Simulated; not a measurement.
A working input for a (001) slab of MgH2 (cut from a parent of space group no. 136; 18 atoms in the cell) (DFT, PBE, plane waves, PAW files):

Input:
```yaml
crystal:
  lattice:
    - [4.53085800, 0.00000000, 0.00000000]
    - [0.00000000, 4.53085800, 0.00000000]
    - [0.00000000, 0.00000000, 17.48130000]
  atoms:
    - { symbol: Mg, position: [0.50000000, 0.50000000, 0.28602000] }
    - { symbol: Mg, position: [0.00000000, 0.00000000, 0.37160900] }
    - { symbol: Mg, position: [0.50000000, 0.50000000, 0.45720300] }
    - { symbol: Mg, position: [0.00000000, 0.00000000, 0.54279700] }
    - { symbol: Mg, position: [0.50000000, 0.50000000, 0.62838600] }
    - { symbol: Mg, position: [0.00000000, 0.00000000, 0.71398000] }
    - { symbol: H, position: [0.69557000, 0.69557000, 0.37160900] }
    - { symbol: H, position: [0.30443000, 0.30443000, 0.37160900] }
    - { symbol: H, position: [0.80443000, 0.19557000, 0.28602000] }
    - { symbol: H, position: [0.19557000, 0.80443000, 0.28602000] }
    - { symbol: H, position: [0.69557000, 0.69557000, 0.54279700] }
    - { symbol: H, position: [0.30443000, 0.30443000, 0.54279700] }
    - { symbol: H, position: [0.80443000, 0.19557000, 0.45720300] }
    - { symbol: H, position: [0.19557000, 0.80443000, 0.45720300] }
    - { symbol: H, position: [0.69557000, 0.69557000, 0.71398000] }
    - { symbol: H, position: [0.30443000, 0.30443000, 0.71398000] }
    - { symbol: H, position: [0.80443000, 0.19557000, 0.62838600] }
    - { symbol: H, position: [0.19557000, 0.80443000, 0.62838600] }
kpoints:
  mp_grid:
    grid: [5, 5, 1]
hamiltonian:
  xc: pbe
  pseudopotentials:
    paw: { folder: ./paw }
    kind: paw
scf:
  occupations:
    method: gaussian
    width: 0.2
output:
  forces: true
  eigenvalues: true
  stress: true
```

The run converged in 8 iterations: free energy E − TS (on the zero of these files) -11734.1704 eV; top of the valence band (on the code's own zero) -1.24 eV; gap on the k-point mesh 2.88 eV; pressure averaged over the cell with its vacuum -0.98 GPa; largest force (vector length) 1.191 eV/Å. Each of these slips is then made, one at a time:

(1)
```diff
-hamiltonian:
+hamiltonain:
```

(2)
Cartesian positions in Å typed under `position`, which the program reads as fractional

Task: Predict the outcome of each change.

Result: 
(1) A keyword that the program does not know. The program stopped before any SCF iteration.
```
Error: YAML parse error: error: line 28 column 1: unknown field `hamiltonain`, expected one of crystal, accuracy, basis, kpoints, hamiltonian, magnetization, projection, total_charge, correlation, batch, efield, external_charges, scf, relax, neb, saddle, md, ramp, phonons, dielectric, real_time, elastic, magnetic_configurations, gw, evaluate, workf [...]
```

(2) Cartesian positions read as fractional. Folded back into the cell, some Mg atoms almost coincide. The run ended without a result after 27 iterations.
```
refused after 27 iterations: one_centre_occupation = 6.12e0 (threshold 2.00e0); read on the Mg atom at site 3 (counted from 0), in its partial waves of l = 2. The loop had accepted its state. The figure is how many electrons the atom's PAW partial-wave expansion lays in one spin orbital inside its sphere. Of a state that the partial waves describe, [...]
```

The starting cell comes from a database of computed structures (which also holds hypothetical and non-ambient phases and stackings), without a prior relaxation at this level. The slab is cut from that crystal, and its faces are unrelaxed. Its lattice was rescaled in the plane by a random factor within 2.5 % of one. In the base run, forces exceed 1 eV/Å.

Left out of this page: 3 runs of the series outside the window shown, repeating another row's setting, or not comparable.
